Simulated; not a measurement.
System: AlB2-type AlB2. Method: LDA (PAW).

Settings: plane-wave cutoff 520 eV, 24×24×20 k mesh (along the axes of the cell as run), Fermi–Dirac smearing of a width set by the program, scalar-relativistic PAW data made under PBE.

Computed at the level's own relaxed cell.

Q: Predict the Poisson ratio, elastic constant C13, elastic constant C33, elastic constant C44, elastic constant C11, elastic constant C12 and elastic constant C66.

A: 
* **Poisson ratio**: 0.238
* **elastic constant C13**: 7.72 GPa
* **elastic constant C33**: 416 GPa
* **elastic constant C44**: 44.3 GPa
* **elastic constant C11**: 588 GPa
* **elastic constant C12**: 103 GPa
* **elastic constant C66**: 243 GPa

Elastic constants are with the ions relaxed.

The program is a code for electronic structure.
